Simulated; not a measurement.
BN: energy against volume

BN (zinc blende, F-43m, 5.738 Å³/atom at rest, cube axes along x, y and z) under an equal strain ε along all three axes. LDA in a plane-wave DFT program (PAW, default set), 420 eV, 16×16×16 Γ-centred mesh, Fermi-Dirac smearing 0.05 eV; ions are relaxed within the symmetry of each cell.

Here V stands for volume and E for E less E0.

| volume (Å³/atom) | E less E0 (meV/atom) | pressure (GPa) |
|---|---|---|
| 5.237 | ? | ? |
| 5.400 | 27.35 | 27.20 |
| 5.484 | 15.13 | 19.80 |
| 5.568 | 6.67 | 12.80 |
| 5.652 | 1.65 | 6.21 |
| 5.738 | 0.00 | -0.01 |
| 5.824 | 1.60 | -5.86 |
| 5.912 | 6.31 | -11.37 |
| 6.000 | 14.04 | -16.56 |
| 6.089 | 24.62 | -21.43 |

**Question.** Using the third-order Birch-Murnaghan form, a cubic in V^(-2/3), estimate the missing E at V = 5.237 from the other rows, showing the fit.

**Answer.** With u = V^(-2/3) - 0.312, the rows have u = 0.012891, 0.009565, 0.006322, 0.003161, 0.000004, -0.003075, -0.006149, -0.009147, -0.012105. Least squares gives E = 0.013 + 3.16·u + 166340·u² - 157948·u³. Residuals (row less fit): -0.007, 0.007, 0.029, -0.030, -0.013, 0.019, -0.010, 0.018, -0.009; standard error 0.024 (degrees of freedom: 5). Its minimum lies at u = -0.000009, so V0 = (0.311991)^(-3/2) = 5.738. There d²E/du² = 332700 and d³E/du³ = -947700, so B0 = (4/9) × 5.738^(-7/3) × 332700 × 0.160218 = 402 GPa (the last factor turns the table's units into GPa). At the withheld row, u = 0.019598, so E = 0.013 + 3.16 × 0.019598 + 166340 × 0.019598² - 157948 × 0.019598³ = 62.774 meV/atom. The calculation gives 63.18 meV/atom, 0.406 meV/atom above the prediction (0.6 % of the range of E in the table). The row lies outside the fitted rows, so this is an extrapolation. From the scatter of the fitted rows alone, a prediction at this place has a standard error of 0.114 meV/atom, so the miss is 3.6 times that. It is no sign that the Birch-Murnaghan form fails here: the fit uses volumes rounded to three decimals, and on so steep a curve the extrapolation magnifies that rounding to about the size of the miss.

Other structures, which can take over under pressure, weren't tried. Rows are the converged runs of the series near zero and its far end; series whose fitted rows scatter by over a few per cent of the range, as at a crossing or softening among them, aren't shown in this form.
